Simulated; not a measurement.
Consider C vacancy in ZrC (Fm-3m), neutral cell. Computed with PBE, PAW (plane waves to 420 eV).

Settings: 64 host sites, the relaxed PBE lattice, a 2×2×2 k-point mesh shifted by half a step, smearing 0.10 eV, spin-restricted, no image-charge correction. No zero-point or tunnelling terms. Forms of the defect that were not tried may lie lower.

Barriers: single points on a 3×3×3 k-point mesh shifted by half a step at the bands' geometries (they differ from the bands' own by up to 0.14 eV, and are uncertain by about as much).

The step: one C atom jumps into the vacancy from a nearby C site; the atom moves 3.30 Å along (0.00, 0.50, 0.50) of the unit cell; the moving atom starts with neighbours 4 Zr at 2.35, 2 Zr at 2.36 Å and ends with 4 Zr at 2.35, 2 Zr at 2.36 Å.

Q: Estimate the migration barrier of this step that PBE, PAW returns for this input.

A: 4.12 eV, the same both ways. At the saddle the moving atom has neighbours 2 Zr at 2.03 Å. The saddle point's order was not checked, and it lies on a symmetry element of the cell, where a band can be held.
